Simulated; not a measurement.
The parent structure is an 8-atom supercell of Al in the fcc (Cu type) structure (space group Fm-3m, No. 225) at its relaxed geometry.

```
CELL_PARAMETERS angstrom
      0.00000     3.99072     3.99072
      3.99072     0.00000     3.99072
      3.99072     3.99072     0.00000
ATOMIC_POSITIONS crystal
  Al 0.00000 0.00000 0.00000
  Al 0.00000 0.00000 0.50000
  Al 0.00000 0.50000 0.00000
  Al 0.00000 0.50000 0.50000
  Al 0.50000 0.00000 0.00000
  Al 0.50000 0.00000 0.50000
  Al 0.50000 0.50000 0.00000
  Al 0.50000 0.50000 0.50000
```

All numbers come from plane-wave PAW DFT at the r2SCAN level (unnamed code 500 eV), scalar-relativistic without spin-orbit coupling, earlier PAW set.

For the base:

| Item | Value |
|---|---|
| Pressure | -0.3 GPa |
| Mean distance from the defect site to its nearest host atoms | 2.82 Å |

Modification: a neutral Al vacancy, atoms relaxed at fixed cell, starting from a slightly rattled geometry.

Question: Estimate the effect on the pressure, largest displacement of a host atom from its site in the perfect cell and mean distance from the defect site to its nearest host atoms.

Answer: The pressure falls by 1.6 GPa (-0.3 GPa → -1.9 GPa); the largest displacement of a host atom from its site in the perfect cell amounts to 0.00 Å; the mean distance from the defect site to its nearest host atoms stays 2.82 Å.

In so small a cell the defect repeats every few ångströms: this is an ordered compound, not a dilute defect. Every remaining atom sits on an inversion centre between periodic vacancies, so symmetry alone keeps the displacements at zero; around an isolated vacancy the neighbours are free to relax. The defect cell is not spin-polarised.
